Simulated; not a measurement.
We consider Al3V (I4/mmm, No. 139; structure not from a measured cell), described by r²SCAN (PAW).

Numerical settings: plane-wave cutoff 560 eV, 20×20×20 k mesh, Fermi–Dirac smearing 0.05 eV, no spin polarisation, scalar-relativistic PAW data made under PBE.

Computed at the level's own relaxed cell.

**Question.** Give the computed lattice parameter a, lattice parameter c and bulk modulus B0.

**Answer.** 
lattice parameter a: 3.744 Å
lattice parameter c: 8.240 Å
bulk modulus B0: 132 GPa

The run finds no gap.

Note: the relaxation could not lower the start's symmetry, so the cell can be a saddle point above a distorted one; the bulk modulus is −V dP/dV from two relaxed cells at ±2 % in volume.

The computed numbers hold no vibrational or temperature effects.

The result took about 9 core-minutes (a rough figure).

The program is a first-principles code.
